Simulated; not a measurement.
Consider the following.

End structure of OH on the 1x1 (100) surface of rock-salt TiN (cut with top plane N + Ti), one in a 2x2 cell, started at the site 'top Ti':

```yaml
crystal:
  lattice:
    - [6.00603, 0.00000, 0.00000]
    - [0.00000, 6.00603, 0.00000]
    - [0.00000, 0.00000, 25.50000]
  atoms:
    - { symbol: N, position: [0.00000, 0.00000, 0.37332] }
    - { symbol: N, position: [0.00000, 0.50000, 0.37332] }
    - { symbol: N, position: [0.50000, 0.00000, 0.37332] }
    - { symbol: N, position: [0.50000, 0.50000, 0.37332] }
    - { symbol: Ti, position: [0.25000, 0.25000, 0.37990] }
    - { symbol: Ti, position: [0.25000, 0.75000, 0.37990] }
    - { symbol: Ti, position: [0.75000, 0.25000, 0.37990] }
    - { symbol: Ti, position: [0.75000, 0.75000, 0.37990] }
    - { symbol: N, position: [0.25000, 0.25000, 0.45741] }
    - { symbol: N, position: [0.25000, 0.75000, 0.45741] }
    - { symbol: N, position: [0.75000, 0.25000, 0.45741] }
    - { symbol: N, position: [0.75000, 0.75000, 0.45741] }
    - { symbol: Ti, position: [0.00000, 0.00000, 0.45964] }
    - { symbol: Ti, position: [0.00000, 0.50000, 0.45964] }
    - { symbol: Ti, position: [0.50000, 0.00000, 0.45964] }
    - { symbol: Ti, position: [0.50000, 0.50000, 0.45964] }
    - { symbol: N, position: [0.99982, 0.00000, 0.54398] }
    - { symbol: N, position: [0.99991, 0.50000, 0.54256] }
    - { symbol: N, position: [0.49989, 0.00000, 0.54252] }
    - { symbol: N, position: [0.49981, 0.50000, 0.54272] }
    - { symbol: Ti, position: [0.24524, 0.24543, 0.54029] }
    - { symbol: Ti, position: [0.24524, 0.75457, 0.54029] }
    - { symbol: Ti, position: [0.75451, 0.24553, 0.54017] }
    - { symbol: Ti, position: [0.75451, 0.75447, 0.54017] }
    - { symbol: N, position: [0.25203, 0.25170, 0.62532] }
    - { symbol: N, position: [0.25203, 0.74830, 0.62532] }
    - { symbol: N, position: [0.74777, 0.25184, 0.62506] }
    - { symbol: N, position: [0.74777, 0.74816, 0.62506] }
    - { symbol: Ti, position: [0.99973, 0.00000, 0.63463] }
    - { symbol: Ti, position: [0.99960, 0.50000, 0.61996] }
    - { symbol: Ti, position: [0.50052, 0.00000, 0.61976] }
    - { symbol: Ti, position: [0.50008, 0.50000, 0.61901] }
    - { symbol: O, position: [0.99489, 0.00000, 0.70751] }
    - { symbol: H, position: [0.11887, 0.00000, 0.73169] }
```

Slab: 34 atoms, 6.5 Å thick at the start under the adsorbate (thin: gaps and levels are the slab's own); k 5x5x1, smearing 0.1 eV, dipole-corrected; 16 atoms held, the rest relaxed; symmetry of the start imposed; spin-polarised, no spin-orbit, no U, no dispersion correction. The starting moment vanished. At the end it is bonded to Ti. In PBE it is, or lies within 0.03 eV of, the lowest of the starts that converged.

A negative adsorption energy means that the adsorbate is more stable on the surface than in its reference.

Question: What change of the work function does the program with PBE give?

Answer: 0.59 eV

Question: What is the computed work function of the top face (PBE)?

Answer: 3.41 eV

Question: Predict the adsorption energy against H2O(g) − ½ H2(g) from PBE.

Answer: -76 kJ/mol

Question: Predict the change of the step from the bottom to the top vacuum level, against the clean slab from PBE.

Answer: 0.56 eV
